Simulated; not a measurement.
Seebeck coefficient (μV/K, mean over directions) of p-type monolayer SnO against carrier density, PBE, rigid bands. Computed gap 3.03 eV; densities at which minority carriers matter at this gap, or further valleys turn the trend, are left out. Conductivity mass 6.9 mₑ (harmonic mean over directions), N_v = 2.9e14 cm⁻² at 300 K.

```csv
hole density,300 K,500 K
1.8e9 cm⁻²,1179,1202
1.8e10 cm⁻²,981,1004
1.8e11 cm⁻²,___,805
5.5e11 cm⁻²,688,710
1.8e12 cm⁻²,584,607
5.5e12 cm⁻²,489,___
1.8e13 cm⁻²,385,407
5.5e13 cm⁻²,289,311
1.8e14 cm⁻²,___,201
```

Question: What belongs in the gaps?

Answer: 
- 1.8e11 cm⁻², 300 K: 782
- 5.5e12 cm⁻², 500 K: 512
- 1.8e14 cm⁻², 300 K: 179

Rigid bands with a gap fixed in temperature, one relaxation time for all states, no polarons or phonon drag, and whether or not such doping can be reached. Spin-orbit coupling is left out; where it splits the top of the valence band, N_v and the p-type Seebeck coefficient come out somewhat high without it.
